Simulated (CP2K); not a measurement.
**A self-consistent single point of Si (P6_3/mmc, 6 atoms in the cell) with CP2K**

Computed with CP2K with PBE, GPW, DZVP-MOLOPT-SR-GTH basis, GTH-PBE potentials (GTH_POTENTIALS).

Input:

```
&GLOBAL
  PROJECT calc
  RUN_TYPE ENERGY_FORCE
  PRINT_LEVEL LOW
&END GLOBAL
&FORCE_EVAL
  METHOD Quickstep
  STRESS_TENSOR ANALYTICAL
  &DFT
    BASIS_SET_FILE_NAME BASIS_MOLOPT
    POTENTIAL_FILE_NAME GTH_POTENTIALS
    &QS
      METHOD GPW
      EPS_DEFAULT 1E-10
    &END QS
    &MGRID
      CUTOFF 400
      REL_CUTOFF 60
      NGRIDS 4
    &END MGRID
    &SCF
      SCF_GUESS ATOMIC
      EPS_SCF 1E-7
      MAX_SCF 100
      ADDED_MOS 5
      &DIAGONALIZATION
        ALGORITHM STANDARD
      &END DIAGONALIZATION
      &MIXING
        METHOD BROYDEN_MIXING
        ALPHA 0.2
        NBUFFER 8
      &END MIXING
      &SMEAR ON
        METHOD MARZARI_VANDERBILT
        SIGMA [eV] 0.2
      &END SMEAR
    &END SCF
    &KPOINTS
      SCHEME MONKHORST-PACK 6 6 6
      GAMMA_CENTERED T
    &END KPOINTS
    &XC
      &XC_FUNCTIONAL PBE
      &END XC_FUNCTIONAL
    &END XC
    &PRINT
      &MO
        EIGENVALUES T
        OCCUPATION_NUMBERS T
        NDIGITS 8
        FILENAME mo
        &EACH
          QS_SCF 0
        &END EACH
        ADD_LAST NUMERIC
      &END MO
      &MULLIKEN OFF
      &END MULLIKEN
    &END PRINT
  &END DFT
  &SUBSYS
    &CELL
      ABC 5.08721000 5.08720992 4.25384000
      ALPHA_BETA_GAMMA 90.00000000 90.00000000 120.00000053
      PERIODIC XYZ
    &END CELL
    &COORD
      SCALED
      Si       0.66736000     0.83368000     0.25000000
      Si       0.33264000     0.16632000     0.75000000
      Si       0.83368000     0.66736000     0.75000000
      Si       0.16632000     0.33264000     0.25000000
      Si       0.16632000     0.83368000     0.25000000
      Si       0.83368000     0.16632000     0.75000000
    &END COORD
    &KIND Si
      BASIS_SET DZVP-MOLOPT-SR-GTH-q4
      POTENTIAL GTH-PBE-q4
    &END KIND
  &END SUBSYS
  &PRINT
    &FORCES ON
    &END FORCES
    &STRESS_TENSOR ON
    &END STRESS_TENSOR
  &END PRINT
&END FORCE_EVAL
```

Output (repeated stretches shortened):

```
 GLOBAL| Method name                                                        CP2K
 GLOBAL| Project name                                                       calc
 GLOBAL| Run type                                                   ENERGY_FORCE

 TOTAL NUMBERS AND MAXIMUM NUMBERS

  Total number of            - Atomic kinds:                                   1
                             - Atoms:                                          6
                             - Shell sets:                                     6
                             - Shells:                                        30
                             - Primitive Cartesian functions:                 24
                             - Cartesian basis functions:                     84
                             - Spherical basis functions:                     78

  Maximum angular momentum of- Orbital basis functions:                        2
                             - Local part of the GTH pseudopotential:          0
                             - Non-local part of the GTH pseudopotential:      2

 SCF PARAMETERS         Density guess:                                    ATOMIC
                        max_scf:                                             100
                        max_diis:                                              4
                        eps_scf:                                        1.00E-07
                        eps_diis:                                       1.00E-01
                        eps_eigval:                                     1.00E-05
                        level_shift [a.u.]:                             0.000000
                        added MOs                                         5    0
                        Mixing method:                            BROYDEN_MIXING
                                                charge density mixing in g-space
                        Smear method:                         MARZARI_VANDERBILT
                        Smearing width (sigma) [a.u.]:                  7.35E-03
                        Accuracy threshold:                             1.00E-10
                        No outer SCF

 Extrapolation method: initial_guess

 Number of electrons:                                                         24
 Number of occupied orbitals:                                                 12
 Number of molecular orbitals:                                                17

 Number of orbital functions:                                                 78
 Number of independent orbital functions:                                     78

 SCF WAVEFUNCTION OPTIMIZATION

  Step     Update method      Time    Convergence         Total energy    Change
     1 NoMix/Diag. 0.20E+00      -     0.84700691       -24.3605600018 -2.44E+01
     2 Broy./Diag. 0.20E+00      -     0.00585234       -24.1366458898  2.24E-01
     3 Broy./Diag. 0.20E+00      -     0.01352707       -23.6771056671  4.60E-01
     4 Broy./Diag. 0.20E+00      -     0.00438858       -23.5328061944  1.44E-01
     5 Broy./Diag. 0.20E+00      -     0.00062105       -23.5101507953  2.27E-02
     6 Broy./Diag. 0.20E+00      -     0.00025075       -23.5092957650  8.55E-04
     7 Broy./Diag. 0.20E+00      -     0.00003666       -23.5100521700 -7.56E-04
     8 Broy./Diag. 0.20E+00      -     0.00002143       -23.5104613364 -4.09E-04
     9 Broy./Diag. 0.20E+00      -     0.00000153       -23.5105485815 -8.72E-05
    10 Broy./Diag. 0.20E+00      -     0.00000117       -23.5105674226 -1.88E-05
    11 Broy./Diag. 0.20E+00      -     0.00000004       -23.5105653577  2.06E-06

  *** SCF run converged in    11 steps ***

  Electronic density on regular grids:        -23.9999999999        0.0000000001
  Core density on regular grids:               23.9999999954       -0.0000000046
  Total charge density on r-space grids:       -0.0000000045
  Total charge density g-space grids:          -0.0000000045

  Overlap energy of the core charge distribution:               0.00000000000062
  Self energy of the core charge distribution:                -61.54795456884614
  Core Hamiltonian energy:                                     13.21735597132066
  Hartree energy:                                              32.17454404740877
  Exchange-correlation energy:                                 -7.35415724599440
  Smearing free energy correction:                             -0.00035356152544
  Fermi energy:                                                 0.29762937959743

  Total energy:                                               -23.51056535766262

 ENERGY| Total FORCE_EVAL ( QS ) energy [hartree]            -23.510565145795567

 FORCES| Atomic forces [hartree/bohr]
 FORCES|   Atom     x               y               z               |f|
 FORCES|      1 -7.44088415E-03 -4.29602137E-03  1.54453359E-10   8.59200538E-03
 FORCES|      2  7.44083932E-03  4.29607372E-03 -1.54453258E-10   8.59199274E-03
 FORCES|      3  3.12924400E-08 -8.59207523E-03 -1.54447849E-10   8.59207523E-03
 FORCES|      4  2.81268387E-09  8.59207648E-03  1.54445171E-10   8.59207648E-03
 FORCES|      5  7.44083819E-03 -4.29607096E-03  1.54456624E-10   8.59199038E-03
 FORCES|      6 -7.44082747E-03  4.29601735E-03 -1.54454635E-10   8.59195429E-03
 FORCES| Sum    -4.32535952E-14  1.05193632E-14 -5.87865319E-16
 FORCES| Total atomic force                                       4.45182668E-14

 STRESS| Analytical stress tensor [bar]
 STRESS|                        x                   y                   z
 STRESS|      x        4.66413172310E+04   3.66832554859E-02   1.66171523912E-09
 STRESS|      y        3.66832554859E-02   4.66411984346E+04  -7.55619138923E-09
 STRESS|      z        1.66171523912E-09  -7.55619138923E-09  -6.69488471623E+03
 STRESS| 1/3 Trace                                             2.88625436498E+04
```

The run converged in 11 iterations.

The starting cell comes from a database of computed structures (which also holds hypothetical and non-ambient phases and stackings), without a prior relaxation at this level. Values carry the incompleteness of an atom-centred basis.

Cost on one core of a shared machine: roughly 40 s.
